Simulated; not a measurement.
## CsPbCl3, response to strain

Start from CsPbCl₃ in the cubic perovskite structure (space group Pm-3m, No. 221).

```xyz
5
Lattice="5.7356 0.0000 0.0000 0.0000 5.7356 0.0000 0.0000 0.0000 5.7356" Properties=species:S:1:pos:R:3 pbc="T T T"
Cs     0.0000     0.0000     0.0000
Pb     2.8678     2.8678     2.8678
Cl     0.0000     2.8678     2.8678
Cl     2.8678     2.8678     0.0000
Cl     2.8678     0.0000     2.8678
```

Cartesian axes are those of the cell as printed.

Strains are applied to the cell and any free atomic positions relax; under biaxial strain the out-of-plane vector relaxes too.

Levels (PAW): PBE (420 eV, no spin-orbit coupling); r2SCAN (500 eV, spin-orbit coupling left out).

The base cell above is that of PBE; each level relaxes its own structures.

Notes on the quantities. energy relative to the base: free energy F.

```tsv
case	energy relative to the base, PBE	energy relative to the base, r2SCAN
biaxial strain +0.36 %, plane normal [001], relaxed out of plane	+0.2 meV/atom	+0.2 meV/atom
biaxial strain +3.97 %, plane normal [111], relaxed out of plane	+8.8 meV/atom	+9.1 meV/atom
strain tensor (xx, yy, zz, yz, xz, xy) = (−0.52, −1.98, −1.23, +0.39, −0.14, +0.62) %	+4.5 meV/atom	+5.0 meV/atom
```

The two levels differ by at most about 0.5 meV/atom. They put the cases in the same order.

Whether these cells are dynamically stable was not tested. Many cubic perovskites are stable only at high temperature; tilts and polar distortions were not tested. This is not the structure that CsPbCl3 has at room temperature and ambient pressure.
